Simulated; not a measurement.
A structure of (Zn,Hg)S alloy cell HgZn7S8 (zinc blende start) off equilibrium:

```
CELL_PARAMETERS angstrom
      0.00000     5.52507     5.52507
      5.52507     0.00000     5.52507
      5.52507     5.52507     0.00000
ATOMIC_POSITIONS crystal
  Zn 0.00000 0.00000 0.00000
  Zn 0.00129 0.00129 0.49871
  Zn 0.00129 0.49871 0.00129
  Zn 0.00129 0.49871 0.49871
  Zn 0.49871 0.00129 0.00129
  Zn 0.49871 0.00129 0.49871
  Zn 0.49871 0.49871 0.00129
  Hg 0.50000 0.50000 0.50000
  S  0.12509 0.12509 0.12509
  S  0.12509 0.12509 0.62472
  S  0.12509 0.62472 0.12509
  S  0.10219 0.63260 0.63260
  S  0.62472 0.12509 0.12509
  S  0.63260 0.10219 0.63260
  S  0.63260 0.63260 0.10219
  S  0.63260 0.63260 0.63260
```

All values below come from PBE (plane waves to 420 eV, PAW). No spin–orbit coupling. Its k-point mesh 4×4×4, Fermi–Dirac width 0.01 eV.

**Question.** What forces act on the atoms (eV/Å, in the order given), and what is the pressure?

**Answer.** 
```csv
atom,Fx,Fy,Fz
Zn1,0.000,0.000,0.000
Zn2,0.000,0.000,-0.015
Zn3,0.000,-0.015,0.000
Zn4,0.015,0.000,0.000
Zn5,-0.015,0.000,0.000
Zn6,0.000,0.015,0.000
Zn7,0.000,0.000,0.015
Hg8,0.000,0.000,0.000
S9,0.001,0.001,0.001
S10,-0.001,-0.001,0.001
S11,-0.001,0.001,-0.001
S12,-0.057,0.057,0.057
S13,0.001,-0.001,-0.001
S14,0.057,-0.057,0.057
S15,0.057,0.057,-0.057
S16,-0.057,-0.057,-0.057
```

Pressure: -0.49 GPa.
